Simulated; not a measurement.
The reference is CaO in the rock salt structure (space group Fm-3m, No. 225; a = 4.831 Å). Axes: x, y, z lie along the cube axes.

Level of theory: PBE/PAW, no spin-orbit coupling.

Strains are applied to the cell and any free atomic positions relax; under biaxial strain the out-of-plane vector relaxes too.

One change was made to it. Results:

The pressure falls by 11.1 kbar (0.1 kbar → -11.0 kbar); the energy grows by 0.6 meV/atom; the electron mass changes from 1.4 mₑ along k, 0.44 mₑ across (at X) to 1.4 mₑ along k, 0.45 mₑ across (at X).

Task: Name the change that was made.
A. isotropic strain +0.36 %
B. isotropic strain +2.10 %
C. biaxial strain −0.49 %, plane normal [110], relaxed out of plane

Result: A, isotropic strain +0.36 %. For comparison, the electron mass in the other runs: biaxial strain −0.49 %, plane normal [110], relaxed out of plane gives 1.4 mₑ along k, 0.44 mₑ across (at X); isotropic strain +2.10 % gives 1.4 mₑ along k, 0.46 mₑ across (at X).

The levels and masses belong to the bands next to the band gap. Effective masses come from finite differences of ±0.01 Å⁻¹. Along k means along the line from Γ to the band edge. No phonon test of stability was made.
